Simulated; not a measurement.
# BaTiO3 with two functionals, Ba vacancy

Base system: a 20-atom supercell of BaTiO3 (space group P4mm, No. 99; a = 3.985 Å, c = 4.201 Å) at its relaxed geometry.

(Cell as relaxed with PBE.)

Levels (PAW): PBE (420 eV, spin-orbit coupling left out); PBEsol (420 eV, spin-orbit coupling left out).

Each level relaxes its own structure.

It is then changed as follows: one Ba atom is removed, atoms relaxed at fixed cell, starting from a slightly rattled geometry.

```json
[
 {"quantity": "pressure", "PBE": "-1.6 GPa", "PBEsol": "___"},
 {"quantity": "largest displacement of a host atom from its site in the perfect cell", "PBE": "0.06 Å", "PBEsol": "___"},
 {"quantity": "total moment of the cell", "PBE": "2.0 μB", "PBEsol": "___"},
 {"quantity": "gap of the supercell", "PBE": "zero", "PBEsol": "___"}
]
```

**Question.** Given the PBE results, estimate those of PBEsol.

**Answer.** 
- pressure, PBEsol: -2.3 GPa
- largest displacement of a host atom from its site in the perfect cell, PBEsol: 0.05 Å
- total moment of the cell, PBEsol: 1.8 μB
- gap of the supercell, PBEsol: zero

PBE's pressure lies 0.7 GPa above PBEsol's; the total moments are close, and their small difference may come from the k-meshes (4×4×4 for PBE, 5×5×5 for PBEsol); the two agree on the gap of the supercell. Neither level is exact; PBEsol is the comparison here, not a measurement.

Other magnetic orders, which the real material may have, were not ruled out. The cell is small, so the values are those of an ordered compound at a high defect concentration; dilute-limit values will differ. A case with no gap was solved on a k-mesh chosen for an insulator, which is coarse for it. No Hubbard U is applied, and correlation can decide whether such a compound is a metal. Spin-polarised in the final run: PBE Ba vacancy and PBEsol Ba vacancy; the other runs are not.
